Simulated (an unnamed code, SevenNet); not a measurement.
**HfSiO4 (I4₁/amd, No. 141, 12 atoms in the cell; start mp-4609): properties by level of theory**

| level (code) | lattice parameter a (Å) | c axis length (Å) |
|---|---|---|
| SevenNet-l3i5 | 6.625 | ? |
| PBEsol (unnamed code) | 6.583 | 5.967 |
| PBE-D3(BJ) (unnamed code) | 6.608 | 5.997 |
| r²SCAN (unnamed code) | 6.582 | 5.972 |

Question: Fill in the missing entries.

Answer: 
- SevenNet-l3i5, c axis length (Å): 6.004

Caveats: the relaxation could not lower the start's symmetry, so the cell can be a saddle point above a distorted one (SevenNet-l3i5, PBE-D3(BJ)). The unnamed code's density-functional and Hartree–Fock values are scalar-relativistic unless marked +SOC, with PAW data made under PBE.

Static lattice: no zero-point or thermal effects.

A start named mp-… is a Materials Project structure, which need not be a measured phase.

The unnamed code is an electronic-structure program.
